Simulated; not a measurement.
## Sn: pressure 22.5 GPa

Start from Sn in the diamond structure (space group Fd-3m, No. 227; a = 6.4734 Å).

One thing is altered: cell and atoms relaxed at a pressure of 22.5 GPa.

Calculations: LDA, no spin-orbit coupling. Settings: 13×13×13 k-points, 0.05 eV Fermi–Dirac smearing.

The volume per atom decreases by 7.87 Å³ to 26.04 Å³ and the density rises by 1.76 g/cm³, from 5.81 g/cm³ to 7.57 g/cm³. The enthalpy H = E + PV relative to the base's energy is +4.08 eV/atom and the band gap changes from zero to 0.07 eV. The gap character goes from absent to indirect, Γ → Γ–X (79 % along) and the electron mass amounts to 0.96 mₑ along k, 0.17 mₑ across (off the special points). The valley order (the lowest conduction-band minima on the path, energy above the VBM, named in the base's zone) amounts to a point along ⟨100⟩, about 0.8 Å⁻¹ from Γ 0.07 eV; L along ⟨111⟩ 0.42 eV; Γ 1.06 eV.

Load acts through the strain it causes; cell and atoms are relaxed under it. Effective masses come from finite differences of ±0.01 Å⁻¹. Along k means along the line from Γ to the band edge. Whether these cells are dynamically stable was not tested. Real tin leaves the diamond structure for denser phases far below 22.5 GPa; those were not computed, and the compressed cell is hypothetical. At zero pressure the computed bands overlap by 0.20 eV, the conduction band at L lying below the valence top at Γ, whereas real diamond-structure tin is a zero-gap semimetal whose bands touch at Γ. The small gap under pressure is less certain, since LDA tends to underestimate gaps and spin-orbit coupling, left out here, shifts the band edges of Sn.
